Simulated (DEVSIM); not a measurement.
System: Schottky contact on n-type In0.49Ga0.51P, at 300 K.

```tsv
layer (left to right)	material	thickness (μm)	Nd (cm⁻³)	τn (s)	τp (s)
1	In0.49Ga0.51P	6.80	7.9e16	5.1e-10	5.1e-10
```

Left contact: Schottky, work function 5.43 eV, emission velocity 2.9e6 cm/s. Right contact: ohmic. Voltage is applied to the left contact. Recombination: SRH at mid-gap, radiative, Auger. Mobility is constant in doping. Where it depends on doping, it is μmin + (μ − μmin)/(1 + (N/Nref)^α).

This is a model device: material constants are rounded textbook-type values typed into the input, and sizes, dopings and lifetimes were drawn at random. Values at 300 K. The table also holds parameters that only a changed run uses.

```csv
parameter,In0.49Ga0.51P
gap (eV),1.89
affinity (eV),4
permittivity,11.8
Nc (cm⁻³),9e17
Nv (cm⁻³),1.3e19
μn (cm²/Vs),1500
μp (cm²/Vs),80
"μn,min",400
"μp,min",15
"Nref,n",2e16
"Nref,p",1.5e17
αn,0.7
αp,0.8
B (cm³/s),1e-10
Cn (cm⁶/s),3e-30
Cp (cm⁶/s),3e-30
```

Model (solved in DEVSIM): 1D drift-diffusion, Boltzmann statistics, complete ionisation; no tunnelling, impact ionisation, image-force lowering or self-heating. Metal contacts follow the ideal Schottky-Mott rule: no Fermi-level pinning, no interface dipoles.

Base results: largest field in the device at zero bias (V/cm) 180000; dark forward voltage at 1 A/cm² (V) 1.096; potential step across the device at zero bias (V) 1.367; dark forward voltage at 100 A/cm² (V) 1.220.

Q: What follows from this one change: metal work function 5.43 → 5.58 eV?

A: largest field in the device at zero bias little changed (190000 V/cm); dark forward voltage at 1 A/cm² 1.096 → 1.246 V; potential step across the device at zero bias 1.367 → 1.517 V; dark forward voltage at 100 A/cm² 1.220 → 1.370 V.

Q: What follows from this one change: doping Nd of layer 1 7.9e+16 → 2.4e+16 cm^-3?

A: largest field in the device at zero bias 180000 → 98000 V/cm; dark forward voltage at 1 A/cm² little changed (1.097 V); potential step across the device at zero bias 1.367 → 1.336 V; dark forward voltage at 100 A/cm² 1.220 → 1.231 V.

Q: What follows from this one change: doping-dependent mobility in place of the constant one?

A: largest field in the device at zero bias little changed (180000 V/cm); dark forward voltage at 1 A/cm² little changed (1.097 V); potential step across the device at zero bias little changed (1.367 V); dark forward voltage at 100 A/cm² 1.220 → 1.226 V.
